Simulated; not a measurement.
# BeS: strain tensor (xx, yy, zz, yz, xz, xy) = (+1.42, +0.10, +0.70, +0.03, +0.73, +0.60) %

The reference is BeS in the zinc blende structure (space group F-43m, No. 216; a = 4.8757 Å). Axes: x, y, z lie along the cube axes.

The change: the symmetric strain tensor [0.0142 0.0060 0.0072; 0.0060 0.0010 0.0003; 0.0072 0.0003 0.0070]; the atoms relax in the strained cell.

The values are results of DFT with PBE, PAW potentials and a 420 eV plane-wave cutoff, without spin-orbit coupling, earlier PAW set, not measurements. k-mesh 12×12×12 (Γ-centred); smearing 0.05 eV (Fermi–Dirac).

The volume per atom increases by 0.32 Å³, from 14.49 Å³ to 14.81 Å³ and the space group changes from F-43m (No. 216) to P1 (No. 1). The shortest interatomic distance rises by 0.004 Å, from 2.111 Å to 2.115 Å and the energy rises by 3.6 meV/atom. The pressure (mean of the normal stresses, compression positive) goes from zero to -19.4 kbar and the band gap shrinks by 0.063 eV, from 3.15 eV to 3.08 eV. The gap character comes out as indirect, Γ → V and the smallest direct gap shrinks by 0.25 eV, from 5.61 eV to 5.36 eV. The valence-band top at Γ (three highest levels, from the VBM) becomes 0.00, -0.04, -0.13 eV (base: 0.00, 0.00, 0.00 eV) and the valley order (the lowest conduction-band minima on the path, energy above the VBM, named in the base's zone) goes from X along ⟨100⟩ 3.15 eV to X along [010] 3.08 eV; X along [001] 3.13 eV; X along [100] 3.19 eV. The stress (xx, yy, zz, yz, xz, xy; compression positive) amounts to (-2.58, -1.35, -1.90, -0.05, -1.12, -0.94) GPa.

Final structure:

```
BeS
1.0
    0.03230     2.44101     2.45564
    2.49014     0.01536     2.47258
    2.48709     2.45491     0.01841
S Be
1 1
Direct
  0.75120   0.74987   0.75011
  0.99880   0.00013   0.99989
```

Stability against distortions was not tested. Labels are those of the standard path for the cell's own space group.
